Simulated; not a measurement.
The parent structure is SnO2 in the rutile structure (space group P4_2/mnm, No. 136; a = 4.759 Å, c = 3.200 Å). Axes: x, y, z lie along a, b, c of the conventional cell.

Level of theory: plane-wave PAW DFT at the r2SCAN level (unnamed code 500 eV), no spin-orbit coupling, earlier PAW set.

Before the change:

The electron mass is 0.20, 0.23, 0.23 mₑ (at Γ), the band gap is 1.79 eV and the pressure is 0.00 GPa.

Modification: the cell is stretched by 3.37 % along y with no lateral relaxation; the atoms relax in the strained cell.

Task: What does the calculation give for the electron mass, band gap, energy relative to the base and pressure after the change?

Result: The electron mass (principal values) becomes 0.18, 0.22, 0.22 mₑ (at Γ) (base: 0.20, 0.23, 0.23 mₑ (at Γ)); the band gap falls by 0.31 eV, from 1.79 eV to 1.48 eV; the energy increases by 10 meV/atom; the pressure (mean of the normal stresses, compression positive) goes from zero to -5.87 GPa.

Masses are band curvatures over ±0.01 Å⁻¹ around the edge. Stability against distortions was not tested.
